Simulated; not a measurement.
Structure of molten silicon oxynitride (Si24O45N2) (periodic cell): The frame is taken from the liquid, at a set temperature of 3500 K (mean kinetic temperature of the stretch 3750 K), run with the CHGNet potential and a short-range wall. O and N atoms were pushed apart under 1.9 Å during the dynamics, to hinder bonds among them. The volume is set by the preparation, not predicted. It is a model cell: composition and starting density were chosen by hand, and all elements were melted together. Levels lie close to the Fermi energy in this frame, and no moments were tried. The stretch lasted under a few ps.

```
CELL_PARAMETERS angstrom
     10.23401     0.00000     0.00000
      0.00000    10.23401     0.00000
      0.00000     0.00000    10.23401
ATOMIC_POSITIONS crystal
  Si 0.57484 0.43723 0.87615
  Si 0.23976 0.75393 0.50681
  Si 0.02972 0.75733 0.32929
  Si 0.38201 0.23853 0.36923
  Si 0.69407 0.04086 0.53855
  Si 0.77247 0.68492 0.88017
  Si 0.13576 0.96322 0.81237
  Si 0.12639 0.19065 0.57629
  Si 0.95332 0.22290 0.30387
  Si 0.42017 0.61571 0.02499
  Si 0.70124 0.94922 0.96720
  Si 0.21056 0.45232 0.52893
  Si 0.45508 0.33177 0.63687
  Si 0.85178 0.51589 0.33277
  Si 0.46715 0.93709 0.45005
  Si 0.96728 0.85844 0.01182
  Si 0.61370 0.67515 0.34905
  Si 0.66544 0.55545 0.12919
  Si 0.18002 0.52083 0.02345
  Si 0.21802 0.31717 0.15937
  Si 0.91073 0.86220 0.63109
  Si 0.27994 0.71372 0.82978
  Si 0.73380 0.04578 0.24358
  Si 0.66032 0.20312 0.77475
  O  0.57020 0.68017 0.09100
  O  0.67748 0.99342 0.09794
  O  0.43787 0.08704 0.39782
  O  0.15265 0.62194 0.89519
  O  0.07127 0.95525 0.97063
  O  0.86631 0.13641 0.19776
  O  0.84200 0.93720 0.99522
  O  0.26332 0.87452 0.83534
  O  0.66098 0.58040 0.89147
  O  0.12252 0.34102 0.57887
  O  0.23499 0.70149 0.66773
  O  0.02637 0.90958 0.71226
  O  0.67329 0.06614 0.85535
  O  0.50853 0.23053 0.74427
  O  0.96050 0.61720 0.30753
  O  0.68102 0.32664 0.89220
  O  0.32265 0.42281 0.63101
  O  0.53600 0.79965 0.43447
  O  0.26367 0.10150 0.59674
  O  0.57758 0.97708 0.61154
  O  0.82851 0.99309 0.58337
  O  0.35238 0.23701 0.21156
  O  0.25103 0.60284 0.44458
  O  0.27483 0.35537 0.36035
  O  0.81082 0.50623 0.18296
  O  0.10215 0.16108 0.75671
  O  0.24716 0.36522 0.98016
  O  0.10541 0.21469 0.19910
  O  0.50786 0.31731 0.47093
  O  0.35077 0.86126 0.51760
  O  0.48192 0.46098 0.01865
  O  0.00999 0.14665 0.44729
  O  0.57477 0.43716 0.19640
  O  0.79844 0.79865 0.72208
  O  0.92294 0.69057 0.94130
  O  0.70994 0.19819 0.62295
  O  0.94860 0.82837 0.18836
  O  0.95077 0.83651 0.47666
  O  0.28304 0.62004 0.08416
  O  0.18689 0.78957 0.36566
  O  0.42246 0.67387 0.87424
  O  0.51580 0.44721 0.74407
  O  0.08959 0.46184 0.13412
  O  0.91108 0.36679 0.39342
  O  0.66779 0.80770 0.93391
  N  0.72738 0.59724 0.42018
  N  0.69874 0.99568 0.37662
```

Level of theory: PBE, scalar-relativistic without spin-orbit coupling (plane waves to 420 eV, PAW). Sampling: the zone centre alone; Fermi-Dirac width 0.1 eV; no spin polarisation. One k-point is coarse where levels lie close to the Fermi energy, as here: forces can move by some tenths of an eV/Å on a denser mesh.

Problem. What static pressure (without the ions' kinetic part) does the frame have on this sampling and cutoff?

Solution. 1.69 GPa

Problem. Which atoms bear the largest forces, and how large is the r.m.s. force component?

Solution. O26 (15.38 eV/Å along [-0.32, 0.33, 0.89]), Si11 (11.17 eV/Å along [-0.25, 0.18, -0.95]), Si23 (8.06 eV/Å along [0.27, 0.18, -0.95]), Si6 (7.76 eV/Å along [0.11, 0.93, -0.35]), Si16 (7.67 eV/Å along [-0.38, -0.70, 0.60]), Si12 (7.55 eV/Å along [0.67, 0.31, -0.68]), O31 (7.51 eV/Å along [0.99, 0.08, -0.15]), Si10 (7.39 eV/Å along [0.98, -0.19, -0.09]). The r.m.s. component is 2.88 eV/Å.
